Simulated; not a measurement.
Start of a relaxation of rutile IrO2 (0 0 1) on zinc-blende InSb (0 0 1) (film strained to the substrate, started from cuts of the bulks and a machine-learned relaxation; slabs In4Sb4 and Ir6O12, which can lie off the formulas), prepared with a machine-learned potential:

```yaml
crystal:
  lattice:
    - [4.69343, 0.00000, 0.05831]
    - [0.00000, 4.69343, -0.00324]
    - [1.13000, -0.80470, 21.79704]
  atoms:
    - { symbol: In, position: [0.99127, 0.04208, 0.23899] }
    - { symbol: In, position: [0.70449, 0.51172, 0.08359] }
    - { symbol: In, position: [0.94110, 0.08720, 0.55151] }
    - { symbol: In, position: [0.42742, 0.57414, 0.39436] }
    - { symbol: Sb, position: [0.16969, 0.52907, 0.16541] }
    - { symbol: Sb, position: [0.27372, 0.00333, 0.02871] }
    - { symbol: Sb, position: [0.90494, 0.58502, 0.46866] }
    - { symbol: Sb, position: [0.47089, 0.06062, 0.31774] }
    - { symbol: Ir, position: [0.71947, 0.28148, 0.68284] }
    - { symbol: Ir, position: [0.24539, 0.76562, 0.61640] }
    - { symbol: O, position: [0.02303, 0.97716, 0.68724] }
    - { symbol: O, position: [0.53958, 0.06756, 0.61204] }
    - { symbol: O, position: [0.94528, 0.47090, 0.61410] }
    - { symbol: O, position: [0.41934, 0.58426, 0.68703] }
    - { symbol: Ir, position: [0.67722, 0.30431, 0.82710] }
    - { symbol: Ir, position: [0.19908, 0.79209, 0.75621] }
    - { symbol: O, position: [0.98203, 0.99632, 0.82743] }
    - { symbol: O, position: [0.50483, 0.10035, 0.75524] }
    - { symbol: O, position: [0.89207, 0.48458, 0.75543] }
    - { symbol: O, position: [0.37117, 0.60984, 0.82755] }
    - { symbol: Ir, position: [0.62516, 0.32376, 0.97018] }
    - { symbol: Ir, position: [0.15222, 0.81391, 0.89852] }
    - { symbol: O, position: [0.93573, 0.02309, 0.97012] }
    - { symbol: O, position: [0.45854, 0.11852, 0.89600] }
    - { symbol: O, position: [0.85060, 0.50940, 0.89726] }
    - { symbol: O, position: [0.32570, 0.63372, 0.97065] }
```

All values below come from PBE (plane waves to 420 eV, PAW). No spin–orbit coupling; the runs are not spin-polarised. Its k-point mesh 7×7×1, Fermi–Dirac width 0.05 eV.

Held fixed: cell quantities a, b, gamma; free forces relaxed under 0.04 eV/Å.

**Question.** What does it relax into, and how much energy is released?

**Answer.** The energy falls by 1.680 eV, and the end has space group P1.

```yaml
crystal:
  lattice:
    - [4.67963, 0.00024, 0.36433]
    - [0.00004, 4.69342, -0.00423]
    - [2.55091, -0.80945, 21.55349]
  atoms:
    - { symbol: In, position: [0.90464, 0.02942, 0.25402] }
    - { symbol: In, position: [0.60832, 0.50160, 0.09027] }
    - { symbol: In, position: [0.09879, 0.09838, 0.53479] }
    - { symbol: In, position: [0.30403, 0.54712, 0.41044] }
    - { symbol: Sb, position: [0.01716, 0.51575, 0.17590] }
    - { symbol: Sb, position: [0.14739, 0.99731, 0.03400] }
    - { symbol: Sb, position: [0.70502, 0.55639, 0.49686] }
    - { symbol: Sb, position: [0.33500, 0.03475, 0.33252] }
    - { symbol: Ir, position: [0.82747, 0.28864, 0.67712] }
    - { symbol: Ir, position: [0.39493, 0.77402, 0.60249] }
    - { symbol: O, position: [0.12952, 0.98286, 0.67893] }
    - { symbol: O, position: [0.69471, 0.07326, 0.60660] }
    - { symbol: O, position: [0.09566, 0.46869, 0.60499] }
    - { symbol: O, position: [0.52928, 0.58586, 0.67944] }
    - { symbol: Ir, position: [0.69916, 0.31284, 0.82407] }
    - { symbol: Ir, position: [0.26578, 0.79745, 0.75005] }
    - { symbol: O, position: [0.00394, 0.00541, 0.82243] }
    - { symbol: O, position: [0.56982, 0.10456, 0.75073] }
    - { symbol: O, position: [0.95960, 0.49392, 0.75051] }
    - { symbol: O, position: [0.39381, 0.61498, 0.82282] }
    - { symbol: Ir, position: [0.54261, 0.32190, 0.97580] }
    - { symbol: Ir, position: [0.12911, 0.82069, 0.89517] }
    - { symbol: O, position: [0.87405, 0.02937, 0.96935] }
    - { symbol: O, position: [0.43468, 0.12471, 0.89461] }
    - { symbol: O, position: [0.83135, 0.52332, 0.89587] }
    - { symbol: O, position: [0.25410, 0.64684, 0.97051] }
```
